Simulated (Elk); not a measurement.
```
CELL_PARAMETERS angstrom
      5.63881     0.00000     0.00000
     -2.81940     4.88335     0.00000
      0.00000     0.00000     4.44592
ATOMIC_POSITIONS crystal
  K  0.00000 0.00000 0.00000
  Au 0.66667 0.33333 0.00000
  Au 0.33333 0.66667 0.00000
  Au 0.50000 0.00000 0.50000
  Au 0.50000 0.50000 0.50000
  Au 0.00000 0.50000 0.50000
```

Method of the run: LDA (PW92), all-electron FP-LAPW, Elk's shipped species files, default APW+lo basis (Elk).

The set-up and first iterations of an Elk log for KAu5 (P6/mmm, 6 atoms in the cell):

```
│ Elk code version 10.2.4 │

All units are atomic (Hartree, Bohr, etc.)

│ Ground-state run starting from atomic densities │

Lattice vectors :
   10.65579875      0.6160507167E-07   0.000000000
  -5.327899427       9.228192382       0.000000000
   0.000000000       0.000000000       8.401574953

Unit cell volume      :    826.1584647
Brillouin zone volume :   0.3002453210

Muffin-tin inner radius fraction :   0.1000000000E-01

Nuclei treated as point charges

Species :    1 (K)
 parameters loaded from : K.in
 name : potassium
 nuclear charge    :   -19.00000000
 electronic charge :    19.00000000
 atomic mass :    71271.84084
 muffin-tin radius :    2.088000000
 number of radial points in muffin-tin :    497
 atomic positions (lattice), magnetic fields (Cartesian) :
   1 :   0.00000000  0.00000000  0.00000000    0.00000000  0.00000000  0.00000000

Species :    2 (Au)
 parameters loaded from : Au.in
 name : gold
   [... lines left out ...]

Muffin-tin radius times maximum |G+k| :    7.000000000
 using average radius
Maximum |G+k| for APW functions       :    2.943650126
Maximum (1/2)|G+k|²                   :    4.332538033
Maximum |G| for potential and density :    12.00000000
 potential will be trimmed for |G| > 2 gkmax
Constant for pseudocharge density :    7
Radial integration step length :    4

G-vector grid sizes :     42    42    35
Number of G-vectors :    24063

Maximum angular momentum used for
 APW functions                      :    8
 outer part of muffin-tin           :    6
 inner part of muffin-tin           :    1

Total nuclear charge    :   -414.0000000
Total core charge       :    250.0000000
Total valence charge    :    164.0000000
Total excess charge     :    0.000000000
Total electronic charge :    414.0000000

Effective Wigner radius, rₛ :   0.7810127711

Number of empty states         :   24
Total number of valence states :  106
Total number of core states    :  250

Total number of local-orbitals :  163

Exchange-correlation functional :      3     0     0
 Perdew-Wang/Ceperley-Alder, Phys. Rev. B 45, 13244 (1992)
 gradient requirement :    0
 local density approximation (LDA)

Smearing type :    0
 Gaussian
Smearing width :   0.3674930000E-02
Effective electronic temperature (K) :    1160.451112

Mixing type :    3
 Broyden mixing, J. Phys. A: Math. Gen. 17, L317 (1984)

Kohn-Sham potential initialised from atomic data
│ Self-consistent loop started │
│ Loop number : 1 │
 total energy                :     -95747.8722116
│ Loop number : 2 │
 total energy                :     -95749.9902225
RMS change in Kohn-Sham potential (target) :   0.1757036354     (  0.1000000000E-05)
Absolute change in total energy (target)   :    2.118010968     (  0.1000000000E-03)
│ Loop number : 3 │
 total energy                :     -95767.4564605
RMS change in Kohn-Sham potential (target) :   0.1192468452     (  0.1000000000E-05)
Absolute change in total energy (target)   :    17.99574074     (  0.1000000000E-03)
│ Loop number : 4 │
 total energy                :     -95774.2409363
RMS change in Kohn-Sham potential (target) :   0.9193404128E-01 (  0.1000000000E-05)
Absolute change in total energy (target)   :    11.28341091     (  0.1000000000E-03)
│ Loop number : 5 │
 total energy                :     -95779.1157812
RMS change in Kohn-Sham potential (target) :   0.6088563587E-01 (  0.1000000000E-05)
Absolute change in total energy (target)   :    7.695697693     (  0.1000000000E-03)
│ Loop number : 6 │
 total energy                :     -95784.3780432
RMS change in Kohn-Sham potential (target) :   0.2264514880E-01 (  0.1000000000E-05)
Absolute change in total energy (target)   :    7.186186444     (  0.1000000000E-03)
│ Loop number : 7 │
 total energy                :     -95785.7518289
RMS change in Kohn-Sham potential (target) :   0.1558889907E-01 (  0.1000000000E-05)
   [... lines left out ...]
```

Problem. Will this run converge, and how will it end?

Solution. The run ended unconverged after 100 iterations. It gives no final result for the task that was set. The log goes on:

```
 total energy                :     -95795.1639184
RMS change in Kohn-Sham potential (target) :   0.1567179151     (  0.1000000000E-05)
   [... lines left out ...]
RMS change in Kohn-Sham potential (target) :   0.5680862780E-01 (  0.1000000000E-05)
Absolute change in total energy (target)   :    2.303502794     (  0.1000000000E-03)
│ Loop number : 98 │
 total energy                :     -95786.2740064
RMS change in Kohn-Sham potential (target) :   0.2933306456E-01 (  0.1000000000E-05)
Absolute change in total energy (target)   :    2.012324109     (  0.1000000000E-03)
│ Loop number : 99 │
 total energy                :     -95786.6896645
RMS change in Kohn-Sham potential (target) :   0.1800021072E-01 (  0.1000000000E-05)
Absolute change in total energy (target)   :   0.8742291872E-01 (  0.1000000000E-03)
│ Loop number : 100 │
Reached self-consistent loops maximum

Energies :
 Fermi                       :     0.305434393856
 total energy                :     -95786.1916163

Density of states at Fermi energy :    58.89964260
 (states/Hartree/unit cell)

Estimated indirect band gap :   0.1036713734E-01
 from k-point      1 to k-point      2
Estimated direct band gap   :   0.1549378387E-01
 at k-point      1

Charges :
 core                        :    250.0000000
 valence                     :    164.0000000
 interstitial                :    10.61765511
 muffin-tins (core leakage)
  species :    1 (K)
   atom    1                 :    17.07939548     (  0.1933381972E-05)
  species :    2 (Au)
   atom    1                 :    77.27899096     (  0.6940650052E-03)
   atom    2                 :    77.27899096     (  0.6940650052E-03)
   atom    3                 :    77.24832250     (  0.6983104001E-03)
   atom    4                 :    77.24832250     (  0.6983104001E-03)
   atom    5                 :    77.24832250     (  0.6983104001E-03)
 total in muffin-tins        :    403.3823449
 total calculated charge     :    413.9798287
 total charge                :    414.0000000
 error                       :   0.2017133870E-01

│ Self-consistent loop stopped │
```

The starting cell comes from a database of computed structures (which also holds hypothetical and non-ambient phases and stackings), without a prior relaxation at this level. Its lattice was rescaled by a random factor within 2.5 % of one. Spin-orbit coupling is off. Values depend on the basis (sphere radii, cutoffs, local orbitals), which need not be converged.

The run was DFT, LDA (PW92), all-electron FP-LAPW, Elk's shipped species files, default APW+lo basis. Main settings of its input:

* **stype**: 0
* **swidth**: 0.00367493 Ha
* **ngridk**: 1 1 2
* **rmtscf**: 0.87
* **maxscl**: 100
